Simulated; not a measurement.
## Unnamed-code run on MgSnN₂ (Pna2_1, 16 atoms in the cell): self-consistent single point

Level of theory: PBE, PAW files (plane waves; the unnamed code).

Input:

Unnamed-code input:
```yaml
crystal:
  lattice:
    - [5.837386, 0.000000, 0.000000]
    - [0.000000, 6.792894, 0.000000]
    - [0.000000, 0.000000, 5.407674]
  atoms:
    - { symbol: Mg, position: [0.583250, 0.875390, 0.992790] }
    - { symbol: Mg, position: [0.416750, 0.124610, 0.492790] }
    - { symbol: Mg, position: [0.916750, 0.375390, 0.492790] }
    - { symbol: Mg, position: [0.083250, 0.624610, 0.992790] }
    - { symbol: Sn, position: [0.583560, 0.374340, 0.995810] }
    - { symbol: Sn, position: [0.416440, 0.625660, 0.495810] }
    - { symbol: Sn, position: [0.916440, 0.874340, 0.495810] }
    - { symbol: Sn, position: [0.083560, 0.125660, 0.995810] }
    - { symbol: N, position: [0.578800, 0.377850, 0.375240] }
    - { symbol: N, position: [0.421200, 0.622150, 0.875240] }
    - { symbol: N, position: [0.921200, 0.877850, 0.875240] }
    - { symbol: N, position: [0.078800, 0.122150, 0.375240] }
    - { symbol: N, position: [0.584960, 0.872380, 0.377160] }
    - { symbol: N, position: [0.415040, 0.127620, 0.877160] }
    - { symbol: N, position: [0.915040, 0.372380, 0.877160] }
    - { symbol: N, position: [0.084960, 0.627620, 0.377160] }
basis:
  ecutwfc: 420.0
kpoints:
  mp_grid: { grid: [4, 3, 4] }
hamiltonian:
  xc: pbe
  pseudopotentials: { paw: { folder: ./paw }, kind: paw }
scf:
  occupations: { method: fixed }
output:
  forces: true
  eigenvalues: true
  stress: true
```

Output, abridged:

```
WARN dft: RAYON_NUM_THREADS=1 ignored (pool sized by the plan → 1); use --threads N
Pseudopotentials: kind: paw
Pseudopotential: Mg, paw, valence charge 10
Pseudopotential: Sn, paw, valence charge 14
Pseudopotential: N, paw, valence charge 5
Crystal: 16 atoms, lattice volume = 214.429 Å³
Basis set: ecut = 420 eV, 4219 PW (Γ), exchange–correlation on 80×96×80 points (8 copies of the dense FFT grid, shifted against one another)
Bands: 84, of which v1, the nominal top of the filled ones, is band 68 counted from 1 (67 counted from 0)
Symmetry: 4 space group operations
Space group: Pna21 (ITA 33), of the structure as read, at distance tolerance 6.0e-5 Å
k-points: 18 of 48 (time reversal used)
Initial density: superposition of atomic densities (chi_scale 0.1, normalization cell, long waves kept (reshape's long-wave potential 0.02 eV rms))
Initial wavefunctions: pseudopotential atomic-orbital guess
Eigensolver: davidson
Functional: x = pbe(κ = 0.804, μ = 0.2195149727645171), c = pbe(β = 0.06672455060314922)
SCF iter   1: F=—  HF=-34876.724072 eV  |F-HF|=—  |Δ(HF+E_count)|=         —  Δρ=9.74e-2  dr2=2.76e1  ethr=3.10e-3  ⟨swp⟩=4.2  Hψ=5603  notcnv=0  defer=241
all-band conjugate gradients solve this SCF's bands
preconditioner: auto → Resta (q_TF=auto, 2.529 Å⁻¹)
SCF iter   2: F=—  HF=-34869.624104 eV  |F-HF|=—  |Δ(HF+E_count)|=    7.10e0  Δρ=3.94e-2  dr2=2.26e0  ethr=3.10e-3  ⟨swp⟩=3.0  Hψ=2497  notcnv=0  defer=243
SCF iter   3: F=—  HF=-34869.285967 eV  |F-HF|=—  |Δ(HF+E_count)|=   3.38e-1  Δρ=1.85e-2  dr2=6.63e-1  ethr=1.67e-3  ⟨swp⟩=2.0  Hψ=1767  notcnv=0  defer=246
SCF iter   4: F=—  HF=-34869.235976 eV  |F-HF|=—  |Δ(HF+E_count)|=   5.00e-2  Δρ=2.34e-3  dr2=1.48e-2  ethr=4.87e-4  ⟨swp⟩=2.0  Hψ=1814  notcnv=0  defer=246
SCF iter   5: F=—  HF=-34869.244608 eV  |F-HF|=—  |Δ(HF+E_count)|=   8.63e-3  Δρ=7.07e-4  dr2=9.92e-4  ethr=1.09e-5  ⟨swp⟩=2.1  Hψ=1968  notcnv=0  defer=251
SCF iter   6: F=—  HF=-34869.245518 eV  |F-HF|=—  |Δ(HF+E_count)|=   9.10e-4  Δρ=4.47e-4  dr2=4.99e-4  ethr=7.29e-7  ⟨swp⟩=2.0  Hψ=2326  notcnv=0  defer=250
SCF iter   7: F=—  HF=-34869.245499 eV  |F-HF|=—  |Δ(HF+E_count)|=   1.89e-5  Δρ=2.00e-4  dr2=9.52e-5  ethr=3.67e-7  ⟨swp⟩=2.0  Hψ=1918  notcnv=0  defer=248
SCF iter   8: F=—  HF=-34869.245437 eV  |F-HF|=—  |Δ(HF+E_count)|=   6.17e-5  Δρ=4.53e-5  dr2=4.11e-6  ethr=7.00e-8  ⟨swp⟩=2.0  Hψ=1885  notcnv=0  defer=175
SCF iter   9: F=—  HF=-34869.245441 eV  |F-HF|=—  |Δ(HF+E_count)|=   3.63e-6  Δρ=8.90e-6  dr2=1.71e-7  ethr=3.02e-9  ⟨swp⟩=2.0  Hψ=1926  notcnv=0  defer=180
SCF iter  10: F=-34869.245441 eV  HF=-34869.245441 eV  |F-HF|=8.45e-9  |Δ(HF+E_count)|=   2.32e-7  Δρ=2.07e-6  dr2=8.55e-9  ethr=7.35e-11  ⟨swp⟩=14.7  Hψ=8657  notcnv=0
SCF 1 converged in 10 iterations: F = -34869.245441 eV  dr2 = 8.55e-9
SCF converged after 10 iterations
Free energy (F): -34869.245441 eV
Harris-Foulkes:  -34869.245441 eV  (|F-HF|=8.45e-9)
Internal energy: -34869.245441 eV  (E = F + TS)
E sigma→0 (E₀):  -34869.245441 eV
Fermi energy:    8.915648 eV
--- Per-component energies (eV) ---
  E_band       = -1463.277058
  E_kinetic    = 1998.656760
  E_local      = -11717.339814  (includes V_loc(G=0)·N_el)
  E_nonlocal   = 1643.799185
  E_hartree    = 4658.812622
  E_xc         = -1089.997102
  E_vxc        = -1067.948794  (∫ρ·V_xc dr)
  E_paw        = -19714.135011  (= ΣΔE_a)
  E_vpaw       = -1638.076546  (= ΣTr[D̂ρ^β])
  E_aug_tail   = 0.007976  (compensation charges beyond the density's cutoff)
  E_ewald      = -10649.050058
  E_smearing   = -0.000000  (= −TS)
  E_closure    = 0.000000  (closes the sum)
  Σ components = -34869.245441   (vs F -34869.245441, Δ=0.00e0)
--- Forces (eV/Å), atoms counted from 1 ---
  atom   1  Mg    -0.02368343     0.01601340    -0.00040698
  atom   2  Mg     0.02368343    -0.01601340    -0.00040698
  atom   3  Mg     0.02368343     0.01601340    -0.00040698
  atom   4  Mg    -0.02368343    -0.01601340    -0.00040698
  atom   5  Sn     0.02641216    -0.02478783    -0.01222312
  atom   6  Sn    -0.02641216     0.02478783    -0.01222312
  atom   7  Sn    -0.02641216    -0.02478783    -0.01222312
  atom   8  Sn     0.02641216     0.02478783    -0.01222312
  atom   9  N      0.15475244    -0.28725224     0.22300479
  atom  10  N     -0.15475244     0.28725224     0.22300479
  atom  11  N     -0.15475244    -0.28725224     0.22300479
  atom  12  N      0.15475244     0.28725224     0.22300479
  atom  13  N     -0.17547723     0.28979509    -0.21039472
  atom  14  N      0.17547723    -0.28979509    -0.21039472
  atom  15  N      0.17547723     0.28979509    -0.21039472
  atom  16  N     -0.17547723    -0.28979509    -0.21039472
  max |Σ_I F_I| component: 8.01e-5 eV/Å
--- Stress (GPa, compression-positive) ---
       10.101059      -0.000000      -0.000000
       -0.000000      10.025703       0.000000
       -0.000000       0.000000       9.682286
  P = ⅓ Tr σ = 9.9363 GPa (99.363 kbar)
  The stress holds the Pulay correction. Without it, at fixed plane waves, as pw.x and ABINIT print it: P = 9.7560 GPa
--- Band table (eV; the first three rows and the last of 18) ---
  k-point 0: bands = ["-63.9971", "-63.9966", "-63.9965", "-63.9960", "-30.7687", "-30.7687", "-30.7651", "-30.7637", "-30.7608", "-30.7584", "-30.7563", "-30.7549", "-30.7514", "-30.7494", "-30.7482", "-30.7463", "-11.5406", "-11.5395", "-11.5265", [...]
  k-point 1: bands = ["-63.9970", "-63.9966", "-63.9965", "-63.9961", "-30.7681", "-30.7678", "-30.7655", "-30.7633", "-30.7624", "-30.7598", "-30.7561", "-30.7553", "-30.7503", "-30.7485", "-30.7483", "-30.7465", "-11.5374", "-11.5270", "-11.5221", [...]
  k-point 2: bands = ["-63.9968", "-63.9968", "-63.9963", "-63.9963", "-30.7667", "-30.7667", "-30.7654", "-30.7654", "-30.7620", "-30.7620", "-30.7557", "-30.7557", "-30.7490", "-30.7490", "-30.7471", "-30.7471", "-11.5307", "-11.5307", "-11.5036", [...]
  k-point 17: bands = ["-63.9966", "-63.9966", "-63.9966", "-63.9966", "-30.7661", "-30.7661", "-30.7650", "-30.7650", "-30.7607", "-30.7607", "-30.7593", "-30.7593", "-30.7477", "-30.7477", "-30.7473", "-30.7473", "-11.5423", "-11.5423", [...]
```

The run converged in 10 iterations.

The starting cell comes from a database of computed structures (which also holds hypothetical and non-ambient phases and stackings), without a prior relaxation at this level. Its lattice was rescaled by a random factor within 2.5 % of one. With a pressure of about 10 GPa the cell is away from its equilibrium volume at this level. The unnamed code's pressure includes its estimate of the finite-basis (Pulay) stress.
